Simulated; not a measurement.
Structure of amorphous Zr$_{20}$O$_{41}$K$_{2}$ (periodic cell):

```yaml
crystal:
  lattice:
    - [9.15219, -0.08383, 0.08436]
    - [-0.08383, 9.45963, -0.08405]
    - [0.08436, -0.08405, 9.37531]
  atoms:
    - { symbol: Zr, position: [0.57196, 0.91993, 0.44584] }
    - { symbol: Zr, position: [0.83482, 0.60382, 0.38505] }
    - { symbol: Zr, position: [0.05155, 0.35179, 0.26035] }
    - { symbol: Zr, position: [0.97225, 0.69584, 0.02620] }
    - { symbol: Zr, position: [0.30096, 0.74740, 0.82820] }
    - { symbol: Zr, position: [0.67432, 0.94776, 0.03961] }
    - { symbol: Zr, position: [0.84668, 0.81079, 0.68224] }
    - { symbol: Zr, position: [0.17372, 0.91472, 0.54743] }
    - { symbol: Zr, position: [0.33012, 0.26056, 0.48290] }
    - { symbol: Zr, position: [0.58719, 0.62112, 0.00204] }
    - { symbol: Zr, position: [0.80588, 0.30404, 0.91853] }
    - { symbol: Zr, position: [0.59377, 0.46718, 0.66741] }
    - { symbol: Zr, position: [0.15702, 0.37071, 0.87075] }
    - { symbol: Zr, position: [0.91615, 0.99445, 0.31882] }
    - { symbol: Zr, position: [0.95494, 0.23240, 0.59728] }
    - { symbol: Zr, position: [0.15986, 0.54877, 0.56005] }
    - { symbol: Zr, position: [0.70049, 0.26215, 0.29526] }
    - { symbol: Zr, position: [0.42277, 0.28258, 0.07062] }
    - { symbol: Zr, position: [0.47038, 0.54527, 0.32908] }
    - { symbol: Zr, position: [0.49174, 0.08354, 0.77818] }
    - { symbol: O, position: [0.27195, 0.73884, 0.60303] }
    - { symbol: O, position: [0.46176, 0.08156, 0.00336] }
    - { symbol: O, position: [0.40135, 0.48172, 0.54529] }
    - { symbol: O, position: [0.99990, 0.22252, 0.82572] }
    - { symbol: O, position: [0.10814, 0.90999, 0.34709] }
    - { symbol: O, position: [0.91265, 0.17066, 0.18563] }
    - { symbol: O, position: [0.36163, 0.03456, 0.47944] }
    - { symbol: O, position: [0.01277, 0.80769, 0.81153] }
    - { symbol: O, position: [0.18964, 0.30071, 0.08726] }
    - { symbol: O, position: [0.66277, 0.63157, 0.21191] }
    - { symbol: O, position: [0.88226, 0.89182, 0.12292] }
    - { symbol: O, position: [0.76294, 0.74953, 0.92280] }
    - { symbol: O, position: [0.45824, 0.27893, 0.30030] }
    - { symbol: O, position: [0.50045, 0.23775, 0.62676] }
    - { symbol: O, position: [0.46821, 0.61362, 0.80248] }
    - { symbol: O, position: [0.96065, 0.46757, 0.97147] }
    - { symbol: O, position: [0.49710, 0.81707, 0.99253] }
    - { symbol: O, position: [0.98931, 0.63707, 0.23211] }
    - { symbol: O, position: [0.65169, 0.27874, 0.08523] }
    - { symbol: O, position: [0.36557, 0.29570, 0.86407] }
    - { symbol: O, position: [0.17021, 0.32633, 0.63868] }
    - { symbol: O, position: [0.00008, 0.70895, 0.54101] }
    - { symbol: O, position: [0.79914, 0.14920, 0.45012] }
    - { symbol: O, position: [0.46072, 0.75281, 0.38119] }
    - { symbol: O, position: [0.84457, 0.41625, 0.24820] }
    - { symbol: O, position: [0.78177, 0.83781, 0.42691] }
    - { symbol: O, position: [0.61494, 0.93472, 0.65802] }
    - { symbol: O, position: [0.18583, 0.74630, 0.01436] }
    - { symbol: O, position: [0.23427, 0.46188, 0.35612] }
    - { symbol: O, position: [0.73371, 0.62962, 0.62093] }
    - { symbol: O, position: [0.30655, 0.96377, 0.76612] }
    - { symbol: O, position: [0.98025, 0.00732, 0.60606] }
    - { symbol: O, position: [0.78160, 0.32395, 0.69595] }
    - { symbol: O, position: [0.63567, 0.01925, 0.25335] }
    - { symbol: O, position: [0.65316, 0.45106, 0.88362] }
    - { symbol: O, position: [0.71901, 0.08233, 0.88196] }
    - { symbol: O, position: [0.42594, 0.50541, 0.11396] }
    - { symbol: O, position: [0.64889, 0.44998, 0.42851] }
    - { symbol: O, position: [0.17171, 0.56108, 0.78260] }
    - { symbol: O, position: [0.96981, 0.43854, 0.48158] }
    - { symbol: O, position: [0.10894, 0.19650, 0.40268] }
    - { symbol: K, position: [0.32508, 0.90699, 0.19055] }
    - { symbol: K, position: [0.09757, 0.02888, 0.97378] }
```

Methods: PBE, scalar-relativistic without spin-orbit coupling; r2SCAN, scalar-relativistic without spin-orbit coupling; HSE06, scalar-relativistic without spin-orbit coupling. Neutral PBE cell, which sets geometry, pressure and energy: sampling: a 2×2×2 Γ-centred mesh; Fermi-Dirac width 0.02 eV; no spin polarisation. Exact exchange is cut at the faces of this 9 Å cell, which leaves hybrid gaps a finite-size error.

Preparation: random packing, a CHGNet melt and quench, and a DFT relaxation. O atoms were pushed apart during the dynamics, to hinder bonds among them. The hot cell started wider than the set density and was brought back towards it in steps. It is the lowest in DFT energy of 2 quenches. It is a model cell: composition and starting density were chosen by hand, and all elements were melted together. No dispersion term was used. Cooling ran many orders faster than in experiment, which tends to leave more defects and strain. A cell of this size samples the disorder only roughly. Volume and shape were free in the relaxation.

**Question.** Give the pressure and the spacing of the highest filled and lowest empty levels.

**Answer.** 
```yaml
Pressure on a 2×2×2 Γ-centred mesh: 0.13 GPa
Largest force and stress component on that mesh (the relaxation ran on the zone centre alone): 0.10 eV/Å and 0.2 GPa
Level gap on a 2×2×2 Γ-centred mesh (PBE): 3.33 eV
Level gap at the zone centre (PBE): 3.42 eV
Level gap at the zone centre (r2SCAN): 3.84 eV
Level gap at the zone centre (HSE06): 4.90 eV
Distance between the nearest levels spread over more than a fifth of the atoms or a third of the atoms of their main element (six at least) (PBE, zone centre): 3.62 eV
```

**Question.** At PBE and the zone centre, how localised are the states just below and above the Fermi level (participation number: the atoms over which a state spreads)?

**Answer.** The highest filled state is spread over 5.1 atoms' worth, largest on O38, with weights by element (charge in smoothed Voronoi cells) O 0.94, Zr 0.06, K 0.00. The lowest empty state is spread over 21.5 atoms' worth, largest on Zr9, with weights by element (charge in smoothed Voronoi cells) Zr 0.62, O 0.38, K 0.00.

At PBE the levels at the filled edge of the gap are localised (band-tail or defect states).

Neighbours within Zr-Zr 3.41 Å, Zr-O 2.84 Å, Zr-K 3.94 Å, O-O 1.58 Å, O-K 3.23 Å, K-K 4.47 Å count as bonded. Two cations that share two anions don't count as bonded, nor two that share one unless they lie closer than Zr-Zr 3.32 Å, Zr-K 3.83 Å, K-K 4.34 Å.

Added carriers, by PBE, scalar-relativistic without spin-orbit coupling on the zone centre alone. Charged cells keep the cell fixed and stand in a uniform background, with no image correction, at a width of 0.01 eV; where the count is odd the moment is locked at 1 μB, unless the neutral cell bore moments. Each starts from the undistorted neutral geometry alone. PBE's self-interaction favours spread-out carriers, so it can miss traps that a hybrid finds.

**Question.** What happens at PBE when the cell takes an extra electron and the atoms relax?

**Answer.** Relaxation lowers the charged cell by 0.39 eV. The largest moves are Zr8 0.18 Å, O27 0.18 Å, O41 0.14 Å, O52 0.10 Å. The level that holds the added charge spreads over 8.1 atoms' worth, most on Zr9 (weight 0.25): a partly localised carrier. No bond crosses its cut-off with a change of over 0.15 Å (metal-metal contacts aside). Made neutral again at that geometry, the cell lies +0.65 eV from the neutral start.

**Question.** What happens at PBE when the cell takes a hole and the atoms relax?

**Answer.** Relaxation lowers the charged cell by 0.36 eV. The largest moves are O38 0.20 Å, Zr4 0.17 Å, O45 0.15 Å, Zr2 0.12 Å. The level that was emptied spreads over 2.8 atoms' worth, most on O38 (weight 0.55): a localised (trapped) carrier, which neighbours of that atom can share. No bond crosses its cut-off with a change of over 0.15 Å (metal-metal contacts aside). Made neutral again at that geometry, the cell lies +0.90 eV from the neutral start.
